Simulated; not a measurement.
Structures of equal composition on the (100) surface of silicon (Si plane on top): 1x1 symmetric dihydride; 1x1 canted dihydride. The slabs share one bottom face, and each structure is named by its start. These are constructed structures in small cells; real faces may alloy, dewet or reconstruct in larger ones, and not all known structures of the face are among them. Slabs of about 11 Å, Fermi-Dirac smearing of 0.025 eV. Bottom of the slabs: dihydride, held. Relaxed from the named starts with such symmetry as they have, on meshes of like density; energies extrapolated to zero smearing; spin only where a row says so; no spin-orbit coupling, no U. Brackets mark spin-polarised runs, whose order is one that fits the cell. Where a second, spin-polarised start was run, the lower counts.

All values below come from PBE (plane waves to 420 eV, PAW).

Task: Put the candidates in order of energy per 1x1 cell, lowest first, for PBE.

Result: 1x1 canted dihydride (0.000 eV), 1x1 symmetric dihydride (0.136 eV)
